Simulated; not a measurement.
## W under a change: uniaxial strain ε_zz = −3.00 %

The parent structure is W in the bcc (W type) structure (space group Im-3m, No. 229; a = 3.1838 Å; relaxed with 0.1 eV smearing). Axes: x, y, z lie along the cube axes.

It is then changed as follows: uniaxial strain ε_zz = −3.00 %, all other strain components held at zero; the atoms relax in the strained cell.

Method: Kohn–Sham DFT with the PBE functional, run with PAW and 420 eV plane waves, no spin-orbit coupling. k-mesh 29×29×29 (Γ-centred); smearing 0.1 eV (Fermi–Dirac).

```tsv
quantity	base	changed	shift
volume per atom	16.14 Å³	15.65 Å³	-0.484 Å³
space group	Im-3m (No. 229)	I4/mmm (No. 139)	–
energy relative to the base (free energy F)	0 meV/atom	+25 meV/atom	+25 meV/atom
band gap	zero	zero	–
stress (xx, yy, zz, yz, xz, xy; compression positive)	–	(6.5, 6.5, 16.9, 0.0, 0.0, 0.0) GPa	–
```

Stability against distortions was not tested. All final runs are without spin polarisation.
